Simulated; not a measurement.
Start from BaF₂ in the fluorite structure (space group Fm-3m, No. 225; a = 6.246 Å). Axes: x, y, z lie along the cube axes.

Method: PBE, scalar-relativistic without spin-orbit coupling.

Strains are applied to the cell and any free atomic positions relax; under biaxial strain the out-of-plane vector relaxes too; under stress the whole cell relaxes.

One change was made to it. Results:

| quantity | base | after |
|---|---|---|
| energy relative to the base (free energy F) | 0 meV/atom | +20 meV/atom |
| volume per atom | 20.31 Å³ | 19.39 Å³ |

### Question
Name the change that was made.
(A) biaxial strain −1.43 %, plane normal [001], relaxed out of plane
(B) uniaxial stress, 8 GPa tension along z
(C) uniaxial stress, 3 GPa compression along x
(D) biaxial strain −4.44 %, plane normal [110], relaxed out of plane
(E) biaxial strain −4.02 %, plane normal [001], relaxed out of plane

### Answer
E, biaxial strain −4.02 %, plane normal [001], relaxed out of plane. For comparison, the energy relative to the base in the other runs: biaxial strain −4.44 %, plane normal [110], relaxed out of plane gives +25 meV/atom; uniaxial stress, 8 GPa tension along z gives +55 meV/atom; biaxial strain −1.43 %, plane normal [001], relaxed out of plane gives +2.5 meV/atom; uniaxial stress, 3 GPa compression along x gives +8.9 meV/atom.

Stability under load was not tested beyond the relaxation.
